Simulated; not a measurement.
Base system: GeP₃ (space group R-3m, No. 166; a = 7.046 Å, c = 9.479 Å (hexagonal axes)).

One thing is altered: Pt takes the place of P on all its sites, then cell and atoms are relaxed.

Levels (PAW): PBEsol (420 eV, no SOC); PBEsol+SOC (420 eV, noncollinear with spin-orbit coupling).

The geometry is relaxed with PBEsol.

```
Quantity          Result
---------------  -------
PBEsol pressure  0.0 GPa
```

With PBEsol+SOC at the same geometry, the pressure goes from zero to -0.2 GPa.

Single points use the geometry relaxed with PBEsol. The spin-orbit shifts are approximate. Stability against distortions was not tested. As relaxed here, Pt3Ge is a hypothetical phase, not in the database extracts checked. The runs without spin-orbit coupling are not spin-polarised.
